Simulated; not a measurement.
## MoS2, pressure series

Consider MoS₂ in the 2H-MoS2 type structure (space group P6_3/mmc, No. 194; a = 3.1730 Å, c = 12.4366 Å; layered, stacked along the Cartesian z axis).

Cell and atoms are relaxed at each pressure.

Computed with DFT with r2SCAN+rVV10, PAW potentials and a 500 eV plane-wave cutoff, no SOC.

Q: Only one of these keeps a band gap. Which?
(A) pressure 18 GPa
(B) pressure 60 GPa
(C) pressure 45 GPa
(D) pressure 30 GPa

A: A, pressure 18 GPa. Computed: pressure 18 GPa: 0.26 eV; pressure 60 GPa: zero; pressure 30 GPa: zero; pressure 45 GPa: zero

The mesh was chosen for an insulator and is coarse for the gapless case. Load acts through the strain it causes; cell and atoms are relaxed under it. Stability against distortions was not tested. Competing high-pressure phases were not computed. The final runs are not spin-polarised. A zero or small gap of MoS2 under pressure 18 GPa, MoS2 under pressure 30 GPa and MoS2 under pressure 45 GPa can be the functional's error rather than a property of the material.
